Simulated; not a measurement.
```yaml
crystal:
  lattice:
    - [3.38203, 0.00000, 0.00000]
    - [0.00000, 3.38203, 0.00000]
    - [0.00000, 0.00000, 28.79319]
  atoms:
    - { symbol: Ca, position: [0.00000, 0.00000, 0.99882] }
    - { symbol: O, position: [0.50000, 0.50000, 0.00064] }
    - { symbol: Ca, position: [0.50000, 0.50000, 0.08408] }
    - { symbol: O, position: [0.00000, 0.00000, 0.08392] }
    - { symbol: Ca, position: [0.00000, 0.00000, 0.16833] }
    - { symbol: O, position: [0.50000, 0.50000, 0.16838] }
    - { symbol: Ca, position: [0.50000, 0.50000, 0.25274] }
    - { symbol: O, position: [0.00000, 0.00000, 0.25269] }
    - { symbol: Ca, position: [0.00000, 0.00000, 0.33700] }
    - { symbol: O, position: [0.50000, 0.50000, 0.33715] }
    - { symbol: Ca, position: [0.50000, 0.50000, 0.42226] }
    - { symbol: O, position: [0.00000, 0.00000, 0.42043] }
    - { symbol: Cd, position: [0.00000, 0.00000, 0.50463] }
    - { symbol: O, position: [0.50000, 0.50000, 0.50462] }
    - { symbol: Cd, position: [0.50000, 0.50000, 0.58682] }
    - { symbol: O, position: [0.00000, 0.00000, 0.58667] }
    - { symbol: Cd, position: [0.00000, 0.00000, 0.66926] }
    - { symbol: O, position: [0.50000, 0.50000, 0.66929] }
    - { symbol: Cd, position: [0.50000, 0.50000, 0.75181] }
    - { symbol: O, position: [0.00000, 0.00000, 0.75178] }
    - { symbol: Cd, position: [0.00000, 0.00000, 0.83425] }
    - { symbol: O, position: [0.50000, 0.50000, 0.83441] }
    - { symbol: Cd, position: [0.50000, 0.50000, 0.91645] }
    - { symbol: O, position: [0.00000, 0.00000, 0.91645] }
```

These are PBE (plane waves to 420 eV, PAW) values and carry that method's errors. Scalar-relativistic, without spin–orbit coupling; PBE gaps are too small against experiment. Its k-point mesh 9×9×1, Fermi–Dirac width 0.01 eV.

This cell holds two materials in layers. Name them, and give its gap.

A (001) superlattice of 6 layers of CaO and 6 of CdO (both in the rock salt type), in-plane lattice that of CaO strained by -1 %; the cell holds Ca6O12Cd6.
The strain of bulk CaO held on this lattice, in plane and along the normal comes out as -1.00 %, then +0.58 %. The strain of bulk CdO held on this lattice, in plane and along the normal is +0.32 %, then -0.34 % and the PBE gap of the superlattice over the mesh and listed points off it comes out as 0.27 eV.
